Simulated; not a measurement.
The reference is CrCuO2 (space group R-3m, No. 166; a = 2.964 Å, c = 16.920 Å (hexagonal axes); ferromagnetic).

Structures relaxed with PBEsol, PAW, 420 eV (without spin-orbit coupling).

Base:

Simulated powder pattern, Cu Kα1, λ = 1.54056 Å (kinematic, ideal powder, no thermal factors, no anomalous dispersion; the 10 strongest lines at most, above 2 %, up to 2θ = 90°):

```
2θ (°)  I/Imax (%)       hkl
------  ----------  --------
31.70           31     (006)
35.34           11     (101)
36.55          100     (012)
41.10           37     (104)
56.32           31     (018)
62.64           24     (110)
66.08           19  (1 0 10)
71.92           16     (116)
74.76          9.9     (202)
89.18          7.2     (208)
```

Now apply this change: cell and atoms relaxed at a pressure of 15 GPa.

Question: Where do the lines fall after the change?

Answer: 
Simulated powder pattern, Cu Kα1, λ = 1.54056 Å (kinematic, ideal powder, no thermal factors, no anomalous dispersion; the 10 strongest lines at most, above 2 %, up to 2θ = 90°):

```csv
2θ (°),I/Imax (%),hkl
31.86,33,(006)
36.67,11,(101)
37.86,100,(012)
42.33,38,(104)
57.43,31,(018)
65.25,23,(110)
67.19,20,(1 0 10)
74.45,15,(116)
77.98,9.6,(202)
80.91,5.3,(024)
```

The indices refer to the base's conventional cell; one index is shown for lines that coincide.

Load acts through the strain it causes; cell and atoms are relaxed under it. Stability against distortions was not tested. No other phases were tried under pressure. No Hubbard U is applied and the magnetic state is the run's own (CrCuO2 ferromagnetic); other magnetic orders, which need larger cells, were not tried and can change the gap.
